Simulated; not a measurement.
The slab is Si(100) 2x1 dimer surface, one row of 4 dimers, 5 layers, bottom layer H-capped and fixed, every top atom capped by H; cell 7.7 x 15.3 Å; about 5 Å thick over the host's atoms, 24 atoms held; the lower dihydride is canted and the layers over it are shifted sideways by a few tenths of an Å, alike in all states. Method: PBE-D3(BJ) (plane waves to 420 eV, PAW). Sampling: 2x1x1 k points. The slab states were run without spin polarisation. Results hold for this slab, coverage and mesh. All energies are electronic energies at 0 K, without vibrations. Each state was relaxed from one prepared geometry.

End state of this step: SiH2Cl2 exchanges a ligand with a surface Si-H group and HCl forms. Atoms near the product:

```
atom    x (Å)  y (Å)   z (Å)
------  -----  -----  ------
H(30)   8.809  4.461   9.011
H(31)   4.621  4.450   9.004
H(60)   5.885  5.860  10.981
Si(a0)  4.842  8.293   9.771
Cl(a1)  6.850  5.025  11.225
Cl(a2)  3.824  9.715  10.889
H(a3)   6.303  8.572   9.893
H(a4)   4.572  6.965  10.424
```

Question: What energy does it take to move HCl into the gas, one a cell, with the surface relaxed behind it, and what are its closest contacts before it leaves?

Answer: 0.16 eV. Its closest contacts to the rest of the cell: H(60)...H(a4) 1.80 Å, H(60)...H(31) 2.74 Å, H(60)...Si(a0) 2.91 Å.
